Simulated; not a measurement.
**Worked sum: energy of the reaction between neutral defects in AlN (wurtzite, P6₃mc)**

Consider the energy of the reaction between neutral defects in AlN (wurtzite, P6₃mc). Reaction: cell B + 1/2 N2 (gas) → cell A. A negative value means that the right-hand side lies lower.

A: a supercell of 72 sites of AlN (wurtzite, P6₃mc) with Si off the lattice sites (3 N at 1.98 Å and 6 Al at 2.24–2.44 Å); spin state with PBE: run without spin.

B: a supercell of 72 sites of AlN (wurtzite, P6₃mc) with Si on a N site (4 Al at 2.24–2.26 Å); an odd number of electrons; spin state with PBE: net moment 1.0 μB a cell.

The program with PAW potentials; structures come from PBE relaxations, nuclei static, no net charge. The program runs with its default PAW set. Other levels take these structures. The lattices are those relaxed with PBE, so at other levels the solids can be strained. Larger cells are relaxed from a start prepared with the learned potential CHGNet, on a coarser mesh till forces fall under 0.03 eV/Å, which some starts already meet. A dispersion term (D3(BJ), or D4 for r2SCAN) was computed beside these levels and is taken off wherever the name lacks it. No search over spin orders was made beyond those shown. Cell A has symmetry P3m1 within 0.02 Å and got no random move, so less symmetric positions, which may lie lower, weren't tried.

Total energies of the cells in eV, at zero smearing width. They compare only within one column; the weights balance every element.

| cell | atoms | weight | r2SCAN |
|---|---|---|---|
| A: AlN:Si_i | 73 | +1 | -34053.35751 |
| B: AlN:Si_N | 72 | −1 | -33670.39337 |
| N2 (gas) | 2 | −1/2 | -769.61785 |

r2SCAN: (-34053.35751) − (-33670.39337) − 1/2 × (-769.61785) = 1.845 eV.

What follows from the r2SCAN value: Per mole of the reaction as written, 1.845 eV × 96.485 = 178.0 kJ.
